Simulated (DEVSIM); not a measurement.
In0.49Ga0.51P p-i-n diode

System: In0.49Ga0.51P p-i-n diode, at 300 K.

| layer (left to right) | material | thickness (μm) | Nd (cm⁻³) | Na (cm⁻³) | τn (s) | τp (s) |
|---|---|---|---|---|---|---|
| 1 | In0.49Ga0.51P | 0.660 | - | 1.1e17 | 4.8e-10 | 4.8e-10 |
| 2 | In0.49Ga0.51P | 1.20 | 2.4e12 | - | 4.8e-10 | 4.8e-10 |
| 3 | In0.49Ga0.51P | 0.210 | 1.4e16 | - | 4.8e-10 | 4.8e-10 |

Left contact: ohmic. Right contact: ohmic. Voltage is applied to the left contact. Recombination: SRH at mid-gap, Auger. Mobility is μmin + (μ − μmin)/(1 + (N/Nref)^α).

Constants are typed, rounded textbook-type inputs, not results; the design itself was drawn at random and stands for no fabricated device. Values at 300 K.

```csv
parameter,In0.49Ga0.51P
gap (eV),1.89
affinity (eV),4
permittivity,11.8
Nc (cm⁻³),9e17
Nv (cm⁻³),1.3e19
μn (cm²/Vs),1500
μp (cm²/Vs),80
"μn,min",400
"μp,min",15
"Nref,n",2e16
"Nref,p",1.5e17
αn,0.7
αp,0.8
Cn (cm⁶/s),3e-30
Cp (cm⁶/s),3e-30
```

Model (solved in DEVSIM): 1D drift-diffusion, Boltzmann statistics, complete ionisation; no tunnelling, impact ionisation, image-force lowering or self-heating.

```
Quantity                                        Result
---------------------------------------------  -------
Potential step across the device at zero bias  1.659 V
Dark forward voltage at 1 A/cm²                1.359 V
Dark forward voltage at 100 A/cm²              1.587 V
```

Dark forward current:

(V (V), J (A/cm²)): (0.05, 9.0e-13); (0.15, 9.2e-12); (0.25, 7.0e-11); (0.35, 5.3e-10); (0.40, 1.4e-9); (0.50, 1.1e-8); (0.60, 8.4e-8); (0.70, 6.5e-7); (0.80, 5.1e-6); (0.90, 4.0e-5); (0.95, 0.00012); (1.05, 0.00097); (1.15, 0.0086); (1.25, 0.082); (1.35, 0.82); (1.45, 6.9); (1.50, 18); (1.60, 130); (1.70, 760); (1.80, 2600)

Dark reverse current:

```json
[
 {"V (V)": "-0.10", "J (A/cm²)": "-7.4e-13"},
 {"V (V)": "-0.25", "J (A/cm²)": "-1.4e-12"},
 {"V (V)": "-0.50", "J (A/cm²)": "-2.4e-12"},
 {"V (V)": "-0.75", "J (A/cm²)": "-3.2e-12"},
 {"V (V)": "-1.00", "J (A/cm²)": "-3.8e-12"},
 {"V (V)": "-1.50", "J (A/cm²)": "-4.7e-12"}
]
```
